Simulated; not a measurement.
Start from TiS$_{2}$ in the CdI2 type structure (space group P-3m1, No. 164; layered, stacked along the Cartesian z axis).

```cif
data_S2Ti
_chemical_formula_sum 'Ti1 S2'
_space_group_name_H-M_alt 'P 1'
_space_group_IT_number 1
_cell_length_a 3.41038
_cell_length_b 3.41038
_cell_length_c 5.74177
_cell_angle_alpha 90.000
_cell_angle_beta 90.000
_cell_angle_gamma 120.000
loop_
_space_group_symop_operation_xyz
  'x, y, z'
loop_
_atom_site_label
_atom_site_type_symbol
_atom_site_fract_x
_atom_site_fract_y
_atom_site_fract_z
_atom_site_occupancy
Ti1 Ti 0.00000 0.00000 0.00000 1
S1 S 0.33333 0.66667 0.24494 1
S2 S 0.66667 0.33333 0.75506 1
```

The other end (x = 1) is SnS2 in the CdI2 type structure (space group P-3m1, No. 164; layered, stacked along the Cartesian z axis): 23.09 Å³/atom, gap 1.76 eV.

The values are results of r2SCAN+rVV10, PAW, 500 eV (scalar-relativistic without spin-orbit coupling), earlier PAW set, not measurements.

For the base:

```
Property   Result
--------  -------
Band gap  0.13 eV
```

Now apply this change: a fraction x = 0.667 of the Ti sites is given to Sn, ordered in a cell of 9 atoms (starting symmetry C2/m) and fully relaxed.

Starting cell:

```xyz
9
Lattice="-3.5540 0.0000 0.0000 1.7770 -3.0778 -5.9836 0.0000 -6.1557 5.9836" Properties=species:S:1:pos:R:3 pbc="T T T"
Sn     0.0000     0.0000     0.0000
Sn     0.0000    -6.1557     0.0000
Ti    -1.7770    -3.0778     0.0000
S     -1.7770    -7.1816     1.4656
S      0.0000    -4.1038     1.4656
S      0.0000    -4.1038    -4.5180
S      0.0000    -2.0519    -1.4656
S     -1.7770    -5.1297     4.5180
S     -1.7770    -5.1297    -1.4656
```

Task: What does the calculation give for the mean first-shell distances after the change?

Result: The mean first-shell distances amounts to Ti–S 2.464 Å (end compound 2.420 Å), Sn–S 2.558 Å (end compound 2.572 Å).

Task: How does this affect the deviation of the volume from the linear?

Result: The deviation of the volume from the linear (Vegard-type) interpolation amounts to +1.0 %.

Task: Estimate the effect on the band gap.

Result: The band gap rises by 0.49 eV, from 0.13 eV to 0.62 eV.

These are small ordered cells, not random alloys; other orderings at the same x differ. Whether these cells are dynamically stable was not tested. All final runs are without spin polarisation. A zero or small gap of TiS2 can be the functional's error rather than a property of the material.
